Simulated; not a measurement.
A structure of blue-P on blue-P on blue-P on blue-P (facing atoms over hollows or bridges; blue-P a predicted or substrate-bound sheet, here free) off equilibrium:

```xyz
8
Lattice="3.2539 0.0000 0.0000 -1.6269 2.8179 0.0000 0.0000 0.0000 33.0100" Properties=species:S:1:pos:R:3 pbc="T T T"
P      0.0000     1.8786     9.0000
P      1.6269     0.9393    10.2400
P      0.0000     1.8786    13.5900
P      1.6269     0.9393    14.8300
P      0.0000     1.8786    18.1800
P      1.6269     0.9393    19.4200
P      0.0000     1.8786    22.7700
P      1.6269     0.9393    24.0100
```

The numbers are results of PBE+D3(BJ) (plane waves to 420 eV, PAW), not measurements. Spin–orbit coupling is left out. Its k-point mesh 12×12×1, Fermi–Dirac width 0.01 eV. A dipole correction is on.

### Question
What forces act on the atoms (eV/Å, in the order given)?

### Answer
```csv
atom,Fx,Fy,Fz
P1,0.000,0.000,-0.074
P2,0.000,0.000,0.130
P3,0.000,0.000,-0.106
P4,0.000,0.000,0.109
P5,0.000,0.000,-0.109
P6,0.000,0.000,0.106
P7,0.000,0.000,-0.130
P8,0.000,0.000,0.074
```
